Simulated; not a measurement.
Base system: BaZrO3 in the cubic perovskite structure (space group Pm-3m, No. 221).

```xyz
5
Lattice="4.2272 0.0000 0.0000 0.0000 4.2272 0.0000 0.0000 0.0000 4.2272" Properties=species:S:1:pos:R:3 pbc="T T T"
Ba     0.0000     0.0000     0.0000
Zr     2.1136     2.1136     2.1136
O      2.1136     0.0000     2.1136
O      0.0000     2.1136     2.1136
O      2.1136     2.1136     0.0000
```

Cartesian axes are those of the cell as printed.

The values are results of PBE (PAW; 420 eV plane waves; no SOC), not measurements.

Strains are applied to the cell and any free atomic positions relax.

One change was made to it. Results:

| quantity | base | after |
|---|---|---|
| band gap | 3.18 eV | 3.10 eV |
| smallest direct gap | 3.40 eV | 3.35 eV |
| pressure (mean of the normal stresses, compression positive) | 0.01 GPa | -2.48 GPa |

Task: Name the change that was made.
A. uniaxial strain ε_zz = +1.80 %
B. uniaxial strain ε_zz = +0.60 %
C. uniaxial strain ε_zz = +2.40 %

Result: A, uniaxial strain ε_zz = +1.80 %. For comparison, the pressure in the other runs: uniaxial strain ε_zz = +2.40 % gives -3.23 GPa; uniaxial strain ε_zz = +0.60 % gives -0.87 GPa.

Stability against distortions was not tested.
